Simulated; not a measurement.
System: CsCl-type TlI (high-temperature phase). Method: PBE-D3(BJ) (PAW).

Settings: plane-wave cutoff 500 eV, scalar-relativistic PAW data made under PBE.

Computed at the level's own relaxed cell.

Problem. What does this level give for the volume per atom and equilibrium lattice constant a?

Solution. 
- volume per atom: 36.83 Å³/atom
- equilibrium lattice constant a: 4.192 Å

Note: a distance lies near a switch of the dispersion term, which can move the cell.

Spin–orbit coupling is not included; it can shift volumes and moduli of such heavy elements.

Computed values are for the static lattice.

The result took roughly 13 core-seconds.
